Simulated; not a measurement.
MgO under load (space group I4/mmm), PBE, rigid bands. Condition of this run: uniaxial stress along [001] of -9 GPa (compression positive) (the target of the relaxation). Band gap 4.39 eV, N_c = 5.06e18 cm⁻³ and N_v = 6.54e19 cm⁻³ at 300 K, conductivity masses along z (a = (0.00, 2.09, 2.21) Å; b = (2.09, 0.00, 2.21) Å; c = (2.09, 2.09, 0.00) Å) of 0.320 mₑ (electrons) and 1.15 mₑ (holes). Take k_BT = 0.02585 eV.

What thermal injection velocity √(2k_BT/πm) limits a ballistic channel along the direction named?

9.51e6 cm/s for electrons and 5.02e6 cm/s for holes, a ratio of √(m_h/m_e) = 1.90, for dilute carriers.

A film of it is 5 nm thick, with its normal along the direction named. Estimate the confinement energies in an infinite well.

ħ²π²/(2m t²) = 0.376 eV·nm²/(m/mₑ × t²) gives 47.0 meV for electrons and 13.1 meV for holes, so the gap would widen to about 4.45 eV. Finite barriers and nonparabolic bands lower this, and with several valleys or bands the heaviest mass along the normal sets the lowest level, not this average.

Find the intrinsic carrier density and the intrinsic Fermi level.

n_i = √(N_c N_v) exp(−E_g/2k_BT) = 1.82e19 × exp(−84.91) = 2.4e-18 cm⁻³. The level lies (k_BT/2) ln(N_v/N_c) = 33 meV from mid-gap (positive towards the conduction band). Each 0.1 eV added to the gap lowers n_i by a factor of 6.9.

Rigid bands with the computed gap; masses take one relaxation time for all states. Spin-orbit coupling is left out. Geometry: cell and atoms relaxed with PBEsol.
